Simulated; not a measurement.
Antifluorite Li2Se, treated with PBE0 (plane waves, PAW).

Numerical settings: plane-wave cutoff 520 eV, 8×8×8 k mesh, scalar-relativistic PAW data made under PBE.

Computed at the level's own relaxed cell.

What does this level give for the Poisson ratio, elastic constant C44, polycrystal shear modulus (Hill average), elastic constant C12 and elastic constant C11?


- Poisson ratio: 0.188
- elastic constant C44: 29.6 GPa
- polycrystal shear modulus (Hill average): 28.2 GPa
- elastic constant C12: 18.4 GPa
- elastic constant C11: 70.8 GPa

Elastic constants are with the ions relaxed.
